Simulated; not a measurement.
The reference is MgS in the rock salt structure (space group Fm-3m, No. 225; a = 5.230 Å).

The other end (x = 1) is MgSe in the rock salt structure (space group Fm-3m, No. 225): 20.89 Å³/atom, gap 1.77 eV.

Computed with PBE (plane waves to 420 eV, PAW, scalar-relativistic without spin-orbit coupling).

Se replaces a fraction x of S; each row is one arrangement (x, atoms in the cell, starting space group or random), fully relaxed.

One change was made to it. Results:

The shortest interatomic distance increases by 0.067 Å to 2.682 Å; the mixing energy is +12 meV/atom; the deviation of the volume from the linear (Vegard-type) interpolation comes out as 0.0 %.

Q: What was done to the base?
A. x(Se) = 0.75, 8 atoms, Cmmm
B. x(Se) = 0.5, 8 atoms, Pmmn
C. x(Se) = 0.333, 6 atoms, I4/mmm

A: A, x(Se) = 0.75, 8 atoms, Cmmm. For comparison, the shortest interatomic distance in the other runs: x(Se) = 0.5, 8 atoms, Pmmn gives 2.612 Å; x(Se) = 0.333, 6 atoms, I4/mmm gives 2.568 Å.

These are small ordered cells, not random alloys; other orderings at the same x differ. Stability against distortions was not tested.

The program is a quantum-chemistry and plane-wave code.
